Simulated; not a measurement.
## How far PBE and PBEsol part for PtAs2, uniaxial strain ε_yy = −1.05 %

Consider PtAs2 (space group Pa-3, No. 205; a = 6.058 Å). Axes: x, y, z lie along the cube axes.

(Cell as relaxed with PBE.)

Levels (PAW, earlier PAW set): PBE (420 eV, without spin-orbit coupling); PBEsol (420 eV, without spin-orbit coupling).

Each level relaxes its own structure.

```tsv
base	PBE	PBEsol
volume per atom	18.53 Å³	17.82 Å³
lattice parameter a	6.058 Å	5.980 Å
```

Now apply this change: uniaxial strain ε_yy = −1.05 %, all other strain components held at zero; the atoms relax in the strained cell.

| quantity | PBE | PBEsol |
|---|---|---|
| shortest interatomic distance | 2.441 Å | ? |
| pressure (mean of the normal stresses, compression positive) | 1.47 GPa | ? |
| energy relative to the base (free energy F) | +1.9 meV/atom | ? |

### Question
Given the PBE results, estimate those of PBEsol.

### Answer

- shortest interatomic distance, PBEsol: 2.417 Å
- pressure (mean of the normal stresses, compression positive), PBEsol: 1.69 GPa
- energy relative to the base (free energy F), PBEsol: +2.0 meV/atom

PBE's shortest interatomic distance lies 0.024 Å above PBEsol's (1.0 %); PBE's pressure lies 0.22 GPa below PBEsol's. Neither level is exact; PBEsol is the comparison here, not a measurement.

Stability against distortions was not tested.
